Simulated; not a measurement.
Ba2HfO4 under a change: pressure 10 GPa

Take Ba$_{2}$HfO$_{4}$ (space group I4/mmm, No. 139; a = 4.1726 Å, c = 13.4313 Å; a cell from a computed database, its experimental status unchecked) as the base.

The change: a hydrostatic pressure of 10 GPa.

Level of theory: PBE-D3(BJ) (PAW, without spin-orbit coupling), earlier PAW set. k-mesh 11×11×11 (Γ-centred); smearing 0.05 eV (Fermi–Dirac).

| quantity | base | changed | shift |
|---|---|---|---|
| volume per atom | 16.70 Å³ | 15.53 Å³ | -1.17 Å³ |
| density | 7.34 g/cm³ | 7.90 g/cm³ | +0.553 g/cm³ |
| lattice parameter a | 4.173 Å | 4.077 Å | -0.096 Å |
| c/a ratio | 3.219 | 3.210 | -0.009 |
| shortest interatomic distance | 2.086 Å | 2.038 Å | -0.048 Å |
| enthalpy H = E + PV relative to the base's energy | – | +1.00 eV/atom | – |
| band gap | 3.47 eV | 3.40 eV | -0.07 eV |
| gap character | indirect, S₀–Γ (57 % along) → M | indirect, S₀–Γ (57 % along) → M | – |
| smallest direct gap | 3.67 eV | 3.64 eV | -0.03 eV |
| mean gap deformation potential ΔEg/Δln V | – | +1.0 eV | – |
| width of the top valence band | 0.40 eV | 0.49 eV | +0.09 eV |
| electron mass | 0.73 mₑ along k, 0.48 mₑ across (at M) | 0.71 mₑ along k, 0.46 mₑ across (at M) | – |
| valley order (the lowest conduction-band minima on the path, energy above the VBM, named in the base's zone) | M (1/2, 1/2, 1/2) 3.47 eV; Γ 3.52 eV; X (0, 0, 1/2) 4.49 eV | M (1/2, 1/2, 1/2) 3.40 eV; Γ 3.51 eV; X (0, 0, 1/2) 4.65 eV | – |

Spin-orbit coupling, missing from the scalar runs, can matter with Hf. Load acts through the strain it causes; cell and atoms are relaxed under it. Effective masses come from finite differences of ±0.01 Å⁻¹. Along k means along the line from Γ to the band edge. No phonon test of stability was made. No other phases were tried under pressure.
